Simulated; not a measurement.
Consider Lu in the hcp (Mg type) structure (space group P6_3/mmc, No. 194; a = 3.5061 Å, c = 5.4821 Å; relaxed with 0.1 eV smearing). Axes: x lies along a and z along c of the hexagonal cell.

The values are results of Kohn–Sham DFT with the PBE functional, run with PAW and 420 eV plane waves, scalar-relativistic without spin-orbit coupling, earlier PAW set, not measurements.

Before the change:

```
Item                             Value
-----------------------------  -------
Shortest interatomic distance  3.407 Å
```

Perturbation: tensile biaxial strain of 2.51 % in the plane normal to [001], as in epitaxy on a mismatched substrate; the out-of-plane cell vector and the atoms relax.

Problem. What does the calculation give for the in-plane stress, ratio −ε⊥/ε∥ and shortest interatomic distance after the change?

Solution. The mean in-plane stress (compression positive) comes out as -2.5 GPa; the ratio −ε⊥/ε∥ comes out as 0.44; the shortest interatomic distance grows by 0.0061 Å (3.407 Å → 3.414 Å).

Whether these cells are dynamically stable was not tested.
